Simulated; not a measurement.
A junction of InP and MgSe (zinc blende or diamond type) with the (110) plane, the lattice of Ge, plain interfaces has a valence offset of -1.46 eV and a conduction offset of +0.71 eV (MgSe less InP; cell of 7/7 layers).

Plane-wave PAW runs of the program at 420 eV without spin–orbit coupling: superlattices relaxed at PBE give the line-up of the potential, and HSE06 the edges of the strained bulks, on coarser meshes and at the points of PBE's edges. Conduction edges are the lowest valleys, and lattices are PBE's, which mostly lie over measured ones. Materials are held in the type named, stable or not, and perovskites are cubic and untilted by symmetry.

The pair is picked from cases where an offset moves by 0.05 eV or more; larger jumps than 0.2 eV per 1 % of strain, or 0.6 eV, are left out as doubtful line-ups.

**Question.** How do they change on going to the lattice of InP, all else kept?

**Answer.** The valence offset stays within 0.05 eV, at -1.44 eV, and the conduction offset moves by +0.18 eV to +0.89 eV.
